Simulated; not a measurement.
InSb: energy against volume

InSb (zinc blende, F-43m, 34.628 Å³/atom at rest, cube axes along x, y and z) under an equal strain ε along all three axes. PBEsol in a plane-wave DFT program (PAW, default set), 420 eV, 12×12×12 Γ-centred mesh, Fermi-Dirac smearing 0.05 eV; ions are relaxed within the symmetry of each cell.

Here V stands for volume and E for E less E0.

| volume (Å³/atom) | E less E0 (meV/atom) | pressure (GPa) |
|---|---|---|
| 32.592 | 18.00 | 3.00 |
| 33.093 | 9.94 | 2.17 |
| 33.600 | 4.33 | 1.39 |
| 34.111 | 1.06 | 0.67 |
| 34.628 | 0.00 | 0.00 |
| 35.150 | 1.02 | -0.62 |
| 35.678 | 4.01 | -1.19 |
| 36.210 | 8.85 | -1.72 |
| 36.748 | 15.43 | -2.20 |
| 37.839 | ? | ? |

The 9 complete rows are fitted with the third-order Birch-Murnaghan form, a cubic in V^(-2/3), E against V. With u = V^(-2/3) - 0.0942, the rows have u = 0.0038075, 0.0028158, 0.0018374, 0.0008759, -0.0000728, -0.0010070, -0.0019288, -0.0028348, -0.0037287. Least squares gives E = 0.008 + 172.9·u + 1175664·u² + 5311724·u³. Residuals (row less fit): -0.003, 0.005, 0.002, -0.005, -0.002, -0.001, 0.000, 0.005, -0.003; standard error 0.005 (degrees of freedom: 5). Its minimum lies at u = -0.0000736, so V0 = (0.0941264)^(-3/2) = 34.63. There d²E/du² = 2349000 and d³E/du³ = 3.187e7, so B0 = (4/9) × 34.63^(-7/3) × 2349000 × 0.160218 = 42.8 GPa (the last factor turns the table's units into GPa).

Task: Predict the withheld E at V = 37.839 from the fit, and compare with the calculation.

Result: u = -0.0054762, so E = 0.008 + 172.9 × (-0.0054762) + 1175664 × (-0.0054762)² + 5311724 × (-0.0054762)³ = 33.446 meV/atom. The calculation gives 33.45 meV/atom, which the fit meets to the printed digits. The row lies outside the fitted rows, so this is an extrapolation. The fitted rows scatter only by rounding.

This level leaves no gap over 0.05 eV at linear strains ε of -2.00, -1.50, -1.00, -0.50, 0.00, 0.50, 1.00, 1.50, 2.00 and 3.00%, where the mesh may be coarse. Other structures, which can take over under pressure, weren't tried. Rows are the converged runs of the series near zero and its far end; series whose fitted rows scatter by over a few per cent of the range, as at a crossing or softening among them, aren't shown in this form.
